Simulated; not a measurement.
The reference is BeS in the zinc blende structure (space group F-43m, No. 216).

```xyz
2
Lattice="0.0000 2.4190 2.4190 2.4190 0.0000 2.4190 2.4190 2.4190 0.0000" Properties=species:S:1:pos:R:3 pbc="T T T"
Be     0.0000     0.0000     0.0000
S      1.2095     1.2095     1.2095
```

Cartesian axes are those of the cell as printed.

Calculations: PBEsol/PAW, no spin-orbit coupling.

Before the change:

```
Item                  Result
-------------------  -------
Smallest direct gap  5.54 eV
```

It is then changed as follows: tensile biaxial strain of 1.50 % in the plane normal to [001], as in epitaxy on a mismatched substrate; the out-of-plane cell vector and the atoms relax.

Q: How does this affect the smallest direct gap?

A: The smallest direct gap drops by 0.095 eV, from 5.54 eV to 5.45 eV.

Q: Estimate the effect on the energy relative to the base.

A: The energy rises by 3.3 meV/atom.

Q: Predict the new in-plane stress.

A: The mean in-plane stress (compression positive) comes out as -2.5 GPa.

No phonon test of stability was made.
